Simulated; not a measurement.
Start from W in the bcc (W type) structure (space group Im-3m, No. 229; a = 3.1837 Å).

Method: PBE, PAW, 420 eV (spin-orbit coupling left out), earlier PAW set.

Before the change:

- Lattice parameter a: 3.184 Å

Now apply this change: full substitution W → Hf, then cell and atoms are relaxed.

What does the calculation give for the lattice parameter a after the change?

The lattice parameter a increases by 0.362 Å to 3.546 Å.

Stability against distortions was not tested. All final runs are without spin polarisation. This is not the structure that Hf has at room temperature and ambient pressure.
